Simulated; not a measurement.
Take BaTe in the rock salt structure (space group Fm-3m, No. 225; a = 6.941 Å) as the base. Axes: x, y, z lie along the cube axes.

It is then changed as follows: compressive biaxial strain of 4.42 % in the plane normal to [110], as in epitaxy on a mismatched substrate; the out-of-plane cell vector and the atoms relax.

Levels (PAW): PBEsol (420 eV, no SOC); r2SCAN (500 eV, scalar-relativistic without spin-orbit coupling).

The geometry is relaxed with PBEsol.

| Quantity | Result |
|---|---|
| PBEsol lowest conduction level above the VBM at special points | X 1.22 eV; T 1.23 eV; Y₀ 1.92 eV; U₀ 1.92 eV |
| PBEsol width of the top valence band | 1.35 eV |
| PBEsol gap character | indirect, Γ → X |
| PBEsol pressure | 2.12 GPa |

With r2SCAN at the same geometry, the lowest conduction level above the VBM at special points becomes X 1.65 eV; T 1.67 eV; Y₀ 2.36 eV; U₀ 2.36 eV (PBEsol: X 1.22 eV; T 1.23 eV; Y₀ 1.92 eV; U₀ 1.92 eV); the width of the top valence band is still 1.35 eV; the gap character remains indirect, Γ → X; the pressure goes up by 2.16 GPa to 4.28 GPa.

Single points use the geometry relaxed with PBEsol. Their cutoffs differ, which shifts pressures a little. Spin-orbit coupling, missing from the scalar runs, can matter with Te. No phonon test of stability was made. Labels are those of the standard path for the cell's own space group.
